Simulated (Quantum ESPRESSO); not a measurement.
## A self-consistent single point of Tl (P6_3/mmc, 2 atoms in the cell) with Quantum ESPRESSO

Level of theory: PBE, PSlibrary PAW (PBE) pseudopotentials (plane waves; Quantum ESPRESSO 7.5).

The input file:

```fortran
&control
    calculation = 'scf'
    prefix = 'run'
    outdir = './tmp/'
    pseudo_dir = './'
    tprnfor = .true.
    tstress = .true.
/
&system
    ibrav = 4
    celldm(1) = 6.7292990286
    celldm(3) = 1.614529742947
    nat = 2
    ntyp = 1
    ecutwfc = 50
    ecutrho = 300
    occupations = 'smearing'
    smearing = 'gauss'
    degauss = 0.019992
/
&electrons
    conv_thr = 1.0e-11
/
ATOMIC_SPECIES
Tl   204.3800  Tl.pbe-dn-kjpaw_psl.1.0.0.UPF
ATOMIC_POSITIONS alat
Tl    0.0000000000    0.5773502692    0.4036324357
Tl    0.5000000000    0.2886751346    1.2108973072
K_POINTS automatic
7 7 4  0 0 0
```

Output, abridged:

```
     file Tl.pbe-dn-kjpaw_psl.1.0.0.UPF: wavefunction(s)  6S 5D renormalized
     G-vector sticks info
     --------------------
     sticks:   dense  smooth     PW     G-vecs:    dense   smooth      PW
     Sum         931     637    187                37385    20281    3297

     bravais-lattice index     =            4
     lattice parameter (alat)  =       6.7293  a.u.
     unit-cell volume          =     426.0751 (a.u.)^3
     number of atoms/cell      =            2
     number of atomic types    =            1
     number of electrons       =        26.00
     number of Kohn-Sham states=           17
     kinetic-energy cutoff     =      50.0000  Ry
     charge density cutoff     =     300.0000  Ry
     scf convergence threshold =      1.0E-11
     mixing beta               =       0.7000
     number of iterations used =            8  plain     mixing
     Exchange-correlation= SLA  PW   PBX  PBC
                           (   1   4   3   4   0   0   0)

     crystal axes: (cart. coord. in units of alat)
               a(1) = (   1.000000   0.000000   0.000000 )
               a(2) = (  -0.500000   0.866025   0.000000 )
               a(3) = (   0.000000   0.000000   1.614530 )

     reciprocal axes: (cart. coord. in units 2 pi/alat)
               b(1) = (  1.000000  0.577350 -0.000000 )
               b(2) = (  0.000000  1.154701  0.000000 )
               b(3) = (  0.000000 -0.000000  0.619375 )

     ./Tl.pbe-dn-kjpaw_psl.1.0.0.UPF
     Pseudo is Projector augmented-wave + core cor, Zval = 13.0
     Shape of augmentation charge: PSQ
     Using radial grid of 1281 points,  6 beta functions with:
     Q(r) pseudized with 0 coefficients

     atomic species   valence    mass     pseudopotential
     Tl               13.00   204.38000     Tl( 1.00)

     24 Sym. Ops., with inversion, found (12 have fractional translation)

   Cartesian axes

     site n.     atom                  positions (alat units)
         1        Tl     tau(   1) = (   0.0000000   0.5773503   0.4036324  )
         2        Tl     tau(   2) = (   0.5000000   0.2886751   1.2108973  )

     number of k points=    24  Gaussian smearing, width (Ry)=  0.0200
                       cart. coord. in units 2pi/alat
        k(    1) = (   0.0000000   0.0000000   0.0000000), wk =   0.0102041
        k(    2) = (   0.0000000   0.0000000   0.1548438), wk =   0.0204082
        k(    3) = (   0.0000000   0.0000000  -0.3096877), wk =   0.0102041
   [... 21 lines left out ...]

     Dense  grid:    37385 G-vectors     FFT dimensions: (  40,  40,  60)

     Smooth grid:    20281 G-vectors     FFT dimensions: (  32,  32,  50)

     Initial potential from superposition of free atoms

     starting charge      25.9906, renormalised to      26.0000

     Self-consistent Calculation

     iteration #  1     ecut=    50.00 Ry     beta= 0.70
     Davidson diagonalization with overlap
     ethr =  1.00E-02,  avg # of iterations =  2.9

     Threshold (ethr) on eigenvalues was too large:
     Diagonalizing with lowered threshold

     Davidson diagonalization with overlap
     ethr =  2.84E-05,  avg # of iterations =  5.2

     total energy              =   -1673.53492387 Ry
     estimated scf accuracy    <       0.00860634 Ry

     iteration #  2     ecut=    50.00 Ry     beta= 0.70
     Davidson diagonalization with overlap
     ethr =  3.31E-05,  avg # of iterations =  2.0

     total energy              =   -1673.53724839 Ry
     estimated scf accuracy    <       0.00114394 Ry

     iteration #  3     ecut=    50.00 Ry     beta= 0.70
     Davidson diagonalization with overlap
     ethr =  4.40E-06,  avg # of iterations =  2.2

     total energy              =   -1673.53746374 Ry
     estimated scf accuracy    <       0.00002704 Ry

   [... 5 blocks of this kind left out ...]

     iteration #  9     ecut=    50.00 Ry     beta= 0.70
     Davidson diagonalization with overlap
     ethr =  2.35E-12,  avg # of iterations =  1.8

     total energy              =   -1673.53747064 Ry
     estimated scf accuracy    <          2.1E-11 Ry

     iteration # 10     ecut=    50.00 Ry     beta= 0.70
     Davidson diagonalization with overlap
     ethr =  1.00E-13,  avg # of iterations =  2.1

     End of self-consistent calculation

          k = 0.0000 0.0000 0.0000 (  2551 PWs)   bands (ev):

    -2.3272  -2.1893  -2.1492  -2.1492  -2.1107  -2.1107  -2.0648  -2.0648
    -1.8111  -1.8111  -0.1056   4.0548   6.8111  16.7576  16.7576  18.5865
    18.5865

          k = 0.0000 0.0000 0.1548 (  2508 PWs)   bands (ev):

    -2.2993  -2.1977  -2.1773  -2.1773  -2.1345  -2.1345  -1.9936  -1.9936
    -1.8298  -1.8298   0.2058   2.7174   8.7773  16.1341  17.0023  17.0023
    18.3142

   [... 22 blocks of this kind left out ...]

     the Fermi energy is     9.2890 ev

!    total energy              =   -1673.53747064 Ry
     estimated scf accuracy    <          3.4E-13 Ry
     smearing contrib. (-TS)   =      -0.00409710 Ry
     internal energy E=F+TS    =   -1673.53337354 Ry

     The total energy is F=E-TS. E is the sum of the following terms:
     one-electron contribution =     -41.97987108 Ry
     hartree contribution      =      45.65743017 Ry
     xc contribution           =     -64.92482047 Ry
     ewald contribution        =    -163.44702793 Ry
     one-center paw contrib.   =   -1448.83908425 Ry

     convergence has been achieved in  10 iterations

     Forces acting on atoms (cartesian axes, Ry/au):

     atom    1 type  1   force =     0.00000000   -0.00000000    0.00000000
     atom    2 type  1   force =     0.00000000    0.00000000    0.00000000

     Total force =     0.000000     Total SCF correction =     0.000000

          total   stress  (Ry/bohr**3)                   (kbar)     P=       -4.02
  -0.00002554   0.00000000   0.00000000           -3.76        0.00        0.00
   0.00000000  -0.00002554  -0.00000000            0.00       -3.76       -0.00
  -0.00000000   0.00000000  -0.00003092           -0.00        0.00       -4.55

   JOB DONE.
```

The run converged in 10 iterations.

The starting cell comes from a database of computed structures (which also holds hypothetical and non-ambient phases and stackings), without a prior relaxation at this level. Its lattice was rescaled by a random factor within 2.5 % of one.
